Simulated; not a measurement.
The parent structure is BiOF (space group P4/nmm, No. 129).

BiOF is modelled in the tetragonal space group P4/nmm, origin choice 1 (No. 129), Pearson symbol tP6. Lattice parameters: a = b = 3.737 Å, c = 6.163 Å, α = β = γ = 90.00°. Bi on 2c is surrounded by 4 O at 2.273 Å and 1 F at 2.707 Å (no clear gap to further neighbours). O on 2a is coordinated by 4 Bi at 2.273 Å (tetrahedral). F on 2c has 1 Bi at 2.707 Å (no clear gap to further neighbours). (Neighbours: up to the widest gap in distance over summed covalent radii, below 1.35, at either atom; cation-cation and far metal-metal contacts left out.)

Levels (PAW): PBEsol (420 eV, without spin-orbit coupling); HSE06 (420 eV, spin-orbit coupling left out).

The geometry is relaxed with PBEsol.

PBEsol lowest conduction level above the VBM at special points: Z 3.17 eV; Γ 3.75 eV; R 4.04 eV

Problem. How does going to HSE06 change the lowest conduction level above the VBM at special points?

Solution. The lowest conduction level above the VBM at special points goes from Z 3.17 eV; Γ 3.75 eV; R 4.04 eV to Z 4.53 eV; Γ 5.06 eV; R 5.35 eV.

Single points use the geometry relaxed with PBEsol. The hybrid gap comes from the SCF mesh plus the semilocal run's edge points and a few special points and is an upper bound. Spin-orbit coupling, missing from the scalar runs, can matter with Bi. No phonon test of stability was made.
